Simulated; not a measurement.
Starting structure for SiCl3 on the (111) surface of silicon (2x1 π-bonded chains, buckling started the other way; a constructed slab, bottom: 2 H on 2 bottom sites), one in a cell of 52 Å², started at the site 'hollow Si over Si at depth 4.2 Å'.

```xyz
40
Lattice="7.7357 0.0000 0.0000 0.0000 6.6994 0.0000 0.0000 0.0000 31.0000" Properties=species:S:1:pos:R:3 pbc="T T T"
Si     0.0000     0.0000    11.1318
Si     3.8679     0.0000    11.1318
Si     1.9339     3.3497    11.1318
Si     5.8018     3.3497    11.1318
Si     0.0000     2.2331    11.9213
Si     3.8679     2.2331    11.9213
Si     1.9339     5.5828    11.9213
Si     5.8018     5.5828    11.9213
Si     0.0000     2.2589    14.2711
Si     3.8679     2.2589    14.2711
Si     1.9339     5.5548    14.2985
Si     5.8018     5.5548    14.2985
Si     1.9339     1.1120    14.9752
Si     5.8018     1.1120    14.9752
Si     0.0000     4.4682    15.1659
Si     3.8679     4.4682    15.1659
Si     1.9339     1.1039    17.2943
Si     5.8018     1.1039    17.2943
Si     0.0000     4.4585    17.5934
Si     3.8679     4.4585    17.5934
Si     0.0000     0.0819    18.1819
Si     3.8679     0.0819    18.1819
Si     1.9339     3.2574    18.2912
Si     5.8018     3.2574    18.2912
Si     0.0000     0.8725    20.4384
Si     3.8679     0.8725    20.4384
Si     1.9339     2.2602    20.5069
Si     5.8018     2.2602    20.5069
Si     0.0000     5.5958    21.7783
Si     3.8679     5.5958    21.7783
Si     1.9339     4.4685    21.2338
Si     5.8018     4.4685    21.2338
H      0.0000     0.0032     9.6284
H      3.8679     0.0032     9.6284
H      1.9339     3.3487     9.6269
H      5.8018     3.3487     9.6269
Si     3.8679     4.4685    23.7383
Cl     5.7879     4.4685    24.4383
Cl     2.9079     6.1313    24.4383
Cl     2.9079     2.8058    24.4383
```

The numbers are results of PBE (plane waves to 420 eV, PAW), not measurements.

Model: 40-atom slab, 12.2 Å thick at the start with caps and adatoms under the adsorbate (thin: gaps and levels are the slab's own), 3x3x1 mesh, Fermi-Dirac 0.01 eV, dipole correction, 20 atoms held, the rest relaxed; no symmetry held; spin-polarised, no spin-orbit, no U, no dispersion correction. Held atoms (counted from 1): 1, 2, 3, 4, 5, 6, 7, 8, 9, 10, 11, 12, 13, 14, 15, 16, 33, 34, 35, 36.

### Question
Which atoms move most when this structure relaxes, how far, and what energy is gained?

### Answer
the energy falls by 1.59 eV. The run ends with a moment of 1.0 μB a cell. At the end it is bonded to Si. In PBE this state lies 0.07 eV over the lowest of the starts that converged ('over Si at depth 1.3 Å #2'). Moves over a fifth of the largest (Å, atoms counted from 1):

```
atom     Δx    Δy    Δz
----  -----  ----  ----
Cl38  -0.25  3.07  0.06
Cl40   1.00  1.94  0.90
Si37   0.01  1.91  0.35
Cl39  -0.69  1.38  0.09
```

Path of the relaxation:

```csv
step,E − E_final (eV),largest force component (eV/Å)
1,1.591,1.804
4,0.364,0.313
8,0.208,0.061
11,0.111,0.271
14,0.058,0.273
17,0.018,0.197
21,0.001,0.080
24,0.000,0.008
```
